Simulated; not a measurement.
Time series of an NVE run of MoSe2 (2H layers), cell Mo32Se64, with the crystal as the starting point [in the run: it stayed crystalline; density 6.94 g/cm³]. These are PBE + D3(BJ), large-core Se (plane waves, PAW) values and carry that method's errors. Free energies are counted from the first row's. On the run's last frame a denser k-mesh moved the forces by 0.016 eV/Å rms, the static pressure by -0.42 GPa and the free energy by -19 meV/atom, which is about how far such values are converged.

```csv
t (fs),F − F0 (eV),E_kin (eV),P (GPa),gap at the supercell's Γ (eV)
0.0,0.000,3.570,-0.18,0.79
36.0,-0.024,3.594,-0.30,0.84
72.0,-0.195,3.765,-0.20,0.81
108.0,-0.111,3.680,-0.08,0.82
144.0,0.190,3.382,-0.12,0.76
180.0,-0.200,3.771,-0.25,0.77
216.0,-0.079,3.649,-0.17,0.77
252.0,0.326,3.246,0.02,0.78
288.0,0.120,3.450,-0.02,0.80
324.0,-0.340,3.909,-0.36,0.79
360.0,-0.073,3.644,-0.24,0.80
396.0,0.131,3.440,0.02,0.75
432.0,-0.411,3.980,-0.23,0.86
468.0,-0.016,3.586,-0.30,0.79
504.0,0.332,3.240,-0.14,0.83
540.0,-0.330,3.899,-0.07,0.84
576.0,-0.205,3.775,-0.17,0.82
612.0,-0.136,3.707,-0.32,0.79
648.0,0.258,3.312,-0.07,0.79
684.0,0.024,3.545,0.04,0.78
720.0,-0.038,3.609,-0.16,0.80
756.0,-0.017,3.588,-0.37,0.81
792.0,-0.211,3.781,-0.13,0.82
828.0,-0.095,3.665,0.05,0.85
864.0,0.086,3.484,-0.27,0.81
900.0,-0.087,3.657,-0.34,0.84
936.0,-0.207,3.776,0.01,0.82
972.0,0.555,3.017,0.10,0.81
1008.0,-0.393,3.962,-0.37,0.79
1044.0,0.106,3.464,-0.22,0.85
1080.0,-0.252,3.822,-0.03,0.81
1116.0,0.106,3.464,-0.07,0.84
1152.0,0.041,3.529,-0.32,0.84
1188.0,-0.178,3.748,-0.27,0.84
1224.0,-0.035,3.605,-0.01,0.83
1260.0,-0.146,3.716,-0.13,0.81
1296.0,-0.245,3.814,-0.42,0.84
1332.0,0.089,3.481,-0.17,0.83
1368.0,0.240,3.331,0.14,0.81
1404.0,-0.516,4.084,-0.22,0.80
1440.0,0.461,3.111,-0.29,0.81
1476.0,-0.217,3.787,-0.19,0.83
1512.0,0.040,3.530,0.14,0.79
1548.0,-0.065,3.635,-0.23,0.80
1584.0,-0.371,3.940,-0.57,0.84
1620.0,0.398,3.174,0.08,0.83
1656.0,-0.078,3.648,0.07,0.80
1692.0,-0.172,3.742,-0.36,0.85
1728.0,0.045,3.525,-0.35,0.79
1764.0,-0.042,3.611,0.05,0.79
1800.0,-0.133,3.703,0.05,0.80
1836.0,-0.064,3.634,-0.41,0.83
1872.0,0.040,3.530,-0.35,0.79
1908.0,0.110,3.461,0.15,0.80
1944.0,-0.340,3.909,-0.09,0.84
1980.0,0.091,3.479,-0.56,0.80
2016.0,-0.188,3.757,-0.26,0.81
2052.0,-0.212,3.782,0.20,0.79
2088.0,0.347,3.224,-0.12,0.79
2124.0,-0.091,3.660,-0.54,0.81
2160.0,-0.012,3.581,0.02,0.79
2196.0,-0.082,3.653,0.24,0.81
2232.0,-0.065,3.634,-0.35,0.81
2268.0,0.001,3.568,-0.41,0.78
2304.0,0.158,3.413,0.12,0.81
2340.0,-0.076,3.646,0.03,0.82
2376.0,-0.206,3.775,-0.46,0.84
2412.0,0.049,3.521,-0.30,0.80
2448.0,-0.185,3.755,0.04,0.80
2484.0,0.151,3.419,0.03,0.80
2520.0,-0.220,3.789,-0.45,0.80
2556.0,0.004,3.566,-0.17,0.82
2592.0,0.099,3.471,0.17,0.82
2628.0,-0.144,3.713,-0.22,0.81
2664.0,0.069,3.501,-0.40,0.81
```

Q: Estimate the mean temperature and pressure of the run and judge its energy conservation.

A: With 3N − 3 = 285 degrees of freedom, T = 2⟨E_kin⟩/((3N − 3)k_B) = 294 K over all steps; mean pressure -0.16 ± 0.01 GPa; F + E_kin drifts by 0.00 meV/atom per ps, negligible against the kinetic energy of 38 meV/atom. The gap at the supercell's Γ point averages 0.81 eV.
